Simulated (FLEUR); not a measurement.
A self-consistent single point of Tc₃Sn (P-6m2, 4 atoms in the cell) with FLEUR.

Method of the run: FLEUR with LDA (Perdew-Zunger), all-electron FLAPW (FLEUR), scalar-relativistic valence.

```xyz
4
Lattice="2.8825 0.0000 0.0000 -1.4412 2.4963 0.0000 0.0000 0.0000 8.4599" Properties=species:S:1:pos:R:3 pbc="T T T"
Tc     0.0000     0.0000     4.2300
Tc     0.0000     1.6642     2.2146
Tc     0.0000     1.6642     6.2453
Sn     0.0000     0.0000     0.0000
```

Reference input (self-consistent single point, DFT, PBEsol, all-electron FLAPW (FLEUR), scalar-relativistic valence): Kmax = 4.3 1/bohr; GmaxXC = 12.9 1/bohr; xcFunctional = PBEs; jspins = 1; l_soc = F; mode = hist; fermiSmearingEnergy = 0.00183747 Htr; mesh (inpgen div1-3) = 12 12 4; inpgen gamma flag = true; Gmax = 12.9 1/bohr; numbands = 0; maxIterBroyd = 40. This run's input differs from it in these lines:

```diff
@@ -16,3 +16,3 @@
 &comp jspins=1 /
-&exco xctyp='PBEs' /
+&exco xctyp='pz' /
 &kpt div1=12 div2=12 div3=4 gamma=t /
@@ -29,3 +29,3 @@
       <coreElectrons ctail="T" frcor="F" kcrel="0" coretail_lmax="0"/>
-      <xcFunctional name="PBEs" relativisticCorrections="F"/>
+      <xcFunctional name="pz" relativisticCorrections="F"/>
       <magnetism jspins="1"/>
```

Log, with long lists cut:

```
 Iteration:     1   Distance:      10.27791273 me/bohr^3
 Iteration:     2   Distance:       8.95154942 me/bohr^3
 Iteration:     3   Distance:       8.41569221 me/bohr^3
 Iteration:     4   Distance:       5.42307407 me/bohr^3
 Iteration:     5   Distance:       3.82098280 me/bohr^3
   [... 11 lines left out ...]
 Iteration:    17   Distance:       0.00014444 me/bohr^3
 Iteration:    18   Distance:       0.00013161 me/bohr^3
 Iteration:    19   Distance:       0.00002459 me/bohr^3
 Iteration:    20   Distance:       0.00000362 me/bohr^3
 Reset of history
 Run finished successfully
 Stop message:
   Structural relaxation: new displacements generated

[file out, last iteration]
             iter=     21
[...]
          total density-effective poten   -3.1172558030E+04
          total charge density-energy d   -5.3361802907E+02
 Updated energy parameters for spin:           1
[...]
 fermi energy and band-weighting factors:

[...]
FERMIE:
          first approx. to ef    (T=0)  :   0.572704 htr   (energy of the highest occ. eigenvalue)
          number of occ. states  (T=0)  :       1689
          first approx. to seigv (T=0)  : -17.498252 htr
          sum of weights of occ. states :  29.534722
          sum of semicore charge        :   0.000000 e
FERHIS:  Fermi-Energy by histogram:
          bandgap                     :   0.000185 htr
   [... lines left out ...]
          charge neutrality (T=0)     :   0.069444    (zero if the highest occ. eigenvalue is "entirely" occupied)
     EF_NEWTON:  Adjust Fermi-Energy by Newton-Method.
 Direct bandgap for spin            1 :    1.7446050128193669E-003  Htr
 ---->    free energy=                    -19020.9430213682 htr
   [... lines left out ...]
 TOTAL FORCE FOR ATOM TYPE=  1  X=  0.000   Y=  0.000   Z=  7.993
                       FX_TOT= 0.000000 FY_TOT= 0.000000 FZ_TOT= 0.000000
 TOTAL FORCE FOR ATOM TYPE=  2  X=  2.724   Y= -1.572   Z=  4.185
                       FX_TOT= 0.000000 FY_TOT= 0.000000 FZ_TOT=-0.002318
 TOTAL FORCE FOR ATOM TYPE=  3  X=  0.000   Y=  0.000   Z=  0.000
                       FX_TOT= 0.000000 FY_TOT= 0.000000 FZ_TOT= 0.000000
```

The run converged in 20 iterations. FLEUR gives forces in its relaxation mode, with a further iteration, so its stop message speaks of a relaxation. 

The starting cell comes from a database of computed structures (which also holds hypothetical and non-ambient phases and stackings), without a prior relaxation at this level. Its lattice was rescaled by a random factor within 2.5 % of one. Spin polarisation is off. Values depend on the basis (sphere radii, cutoffs, local orbitals), which need not be converged. The log's line on a gap gives a spacing of levels on this mesh, which the program prints for metals too.

Cost on one core of a shared machine: roughly 3 min.
